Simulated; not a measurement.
# (Co,Rh)Si alloys, FeSi (B20) type start, 16-atom cells

Cells and atoms relaxed. Order is of the mixed sites (0 random, negative unlike neighbours favoured); cells of high symmetry are ordered arrangements. Sheared cells and those that changed their type are left out. Enthalpies are against end members in the FeSi (B20) type type. The FeSi (B20) type type need not be the stable form of every end member, so that mixing against the stable forms can cost more.

These are PBE (plane waves to 420 eV, PAW) values and carry that method's errors. No spin–orbit coupling; the runs are not spin-polarised.

```tsv
site fractions	space group	order in the first shell	volume (Å³/atom)	mixing enthalpy (meV a site of the first mixed sublattice)
(1) Co 0.125, Rh 0.875	R3	-0.14	12.89	29
(2) Co 0.250, Rh 0.750	P1	-0.11	12.63	49
(3) Co 0.500, Rh 0.500	R3	0.00	12.08	61
(4) Co 0.500, Rh 0.500	P2_1	-0.33	12.11	78
(5) Co 0.500, Rh 0.500	R3	0.00	12.08	61
(6) Co 0.750, Rh 0.250	P1	-0.11	11.50	53
(7) Co 0.875, Rh 0.125	R3	-0.14	11.19	33
```
